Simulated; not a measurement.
This concerns the energy of one form of C over another. The value is E(A) − E(B), in meV per atom.

A: C (R-3c), 12 atoms in the cell; this is a structure built by hand that this text hasn't matched to a measured one, k-point mesh 12×12×12 on the run's own vectors.
```xyz
12
Lattice="0.0000 0.0000 4.1943 -4.6600 -2.6904 -1.3981 4.6600 -2.6904 -1.3981" Properties=species:S:1:pos:R:3 pbc="T T T"
C      0.6689    -1.1503     2.4440
C     -0.6689    -4.2306    -1.0459
C      3.3294    -2.6946     1.0459
C     -3.3294    -2.6863     0.3523
C      0.6617    -4.2265    -0.3523
C     -0.6617    -1.1544     1.7504
C     -3.3294    -2.6946    -1.0513
C      3.3294    -2.6863     2.4494
C     -0.6689    -1.1503     0.3468
C      0.6689    -4.2306     1.0513
C     -0.6617    -4.2265     1.7449
C      0.6617    -1.1544    -0.3468
```

B: C (graphite, P6₃/mmc), 4 atoms in the cell, k-point mesh 18×18×6 on the run's own vectors.
```yaml
crystal:
  lattice:
    - [2.46499, 0.00000, 0.00000]
    - [-1.23250, 2.13474, 0.00000]
    - [0.00000, 0.00000, 6.74191]
  atoms:
    - { symbol: C, position: [0.00000, 0.00000, 0.25000] }
    - { symbol: C, position: [0.00000, 0.00000, 0.75000] }
    - { symbol: C, position: [0.33333, 0.66667, 0.25000] }
    - { symbol: C, position: [0.66667, 0.33333, 0.75000] }
```

Computed with an electronic-structure code (plane waves, PAW), the program's default PAW set, cutoff 420 eV, 500 eV for r2SCAN. The structures are at rest with PBE+D3(BJ); other levels are single points on them. Neutral cells; Fermi-Dirac smearing of at most 0.05 eV in the solids, energies taken to zero width. The lattices are those relaxed with PBE+D3(BJ), so at other levels the solids can be strained, which adds to the spread. A dispersion term (D3(BJ), or D4 for r2SCAN) was computed beside these levels and is taken off wherever the name lacks it. Static lattices, no vibrational contributions. No structure search was made; lower ones may exist. No phonons were computed, so the higher form may be unstable once its symmetry is let go.

Question: Give the value at the level r2SCAN+D4.

Answer: 1222 meV/atom for A less B, so C (graphite, P6₃/mmc) (B) lies lower.

Question: What do the other levels give, and how wide is the spread?

Answer: 
| Functional | value (meV/atom) | less r2SCAN+D4 |
|---|---|---|
| PBE | 1159 | -63 |
| r2SCAN | 1221 | -1 |

The levels span 63 meV/atom, from PBE (1159) to r2SCAN+D4 (1222).

The program is a code for electronic structure.
